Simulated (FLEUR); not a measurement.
## Short convergence ladders for TiB2 (P6mm, 3 atoms in the cell)

```xyz
3
Lattice="1.5074 -2.6109 0.0000 1.5074 2.6109 0.0000 0.0000 0.0000 3.2138" Properties=species:S:1:pos:R:3 pbc="T T T"
Ti     0.0000     0.0000     0.0500
B      1.5074     0.8703     1.6069
B      1.5074    -0.8703     1.6069
```

Base method: PBE, all-electron FLAPW (FLEUR), scalar-relativistic valence in FLEUR.

Base settings: Kmax = 4.5 1/bohr; GmaxXC = 22.5 1/bohr; xcFunctional = pbe; jspins = 1; l_soc = F; mode = hist; fermiSmearingEnergy = 0.00367493 Htr; mesh (inpgen div1-3) = 6 6 5; inpgen gamma flag = true; Gmax = 22.5 1/bohr.

**The k-point mesh**

Moved along: kpt_gamma.

The second cell is the first with its lattice scaled by 0.98.

Only quantities that move along the ladder and can be compared are tabulated.

| kpt_div | free energy less the last step's (meV/atom) | energy of the compressed cell less the first (meV/atom) | largest difference of a force vector from the last step's (eV/Å) |
|---|---|---|---|
| 2 2 2 | 211.41 | 47.58 | 1.592 |
| 3 3 3 | -27.46 | 37.74 | 0.085 |
| 4 4 4 | 5.08 | 41.33 | 0.040 |
| 5 5 5 | 4.48 | 41.39 | 0.032 |
| 6 6 5 | 10.20 | 41.81 | 0.032 |
| 10 10 8 | 0.00 | 41.24 | 0.000 |

Coarsest kpt_div that holds the forces within 0.02 eV/Å: not settled: the last two steps still differ by 0.032 eV/Å, over half the tolerance, so the ladder does not show it.

Coarsest kpt_div that holds the energy of the compressed cell less the first within 2 meV/atom of the last step, with all finer ones: 4 4 4; the step before is off by 3.5 meV/atom.

Coarsest kpt_div that holds the free energy within 2 meV/atom: not settled: the last two steps still differ by 10 meV/atom, over half the tolerance, so the ladder does not show it.

Two neighbours can agree and both be off: 4 4 4 and 5 5 5 differ by 0.60 meV/atom in the free energy, yet lie 5.08 and 4.48 meV/atom from the last step.

**The k-point mesh at a smearing width of 0.02 eV**

In this ladder: fermiSmearingEnergy = 0.00073499 Htr. Moved along: kpt_gamma.

Only quantities that move along the ladder and can be compared are tabulated.

```csv
kpt_div,free energy less the last step's (meV/atom),largest difference of a force vector from the last step's (eV/Å)
5 5 4,8.19,0.063
8 8 6,-1.18,0.009
11 11 9,0.03,0.010
14 14 11,0.01,0.015
20 20 16,0.00,0.000
```

Coarsest kpt_div that holds the forces within 0.02 eV/Å: not settled: the last two steps still differ by 0.015 eV/Å, over half the tolerance, so the ladder does not show it.

Coarsest kpt_div that holds the free energy within 0.5 meV/atom of the last step, with all finer ones: 11 11 9; the step before is off by 1.2 meV/atom.

**The mesh under tetrahedron occupations**

In this ladder: mode = tetra; fermiSmearingEnergy = 0.0001 Htr.

Only quantities that move along the ladder and can be compared are tabulated.

```csv
kpt_div,free energy less the last step's (meV/atom),largest difference of a force vector from the last step's (eV/Å)
5 5 4,13.39,0.019
8 8 7,-2.44,0.045
12 12 10,0.10,0.011
15 15 12,0.00,0.000
```

Coarsest kpt_div that holds the forces within 0.02 eV/Å: not settled: the last two steps still differ by 0.011 eV/Å, over half the tolerance, so the ladder does not show it.

Coarsest kpt_div that holds the free energy within 5 meV/atom of the last step, with all finer ones: 8 8 7; the step before is off by 13 meV/atom.

On the base run: the starting cell has typed, rounded lattice constants, without a prior relaxation at this level. Its lattice was rescaled by up to half a per cent. One atom was moved a little off its site on purpose. Spin polarisation is off. Values depend on the basis (sphere radii, cutoffs, local orbitals), which need not be converged.
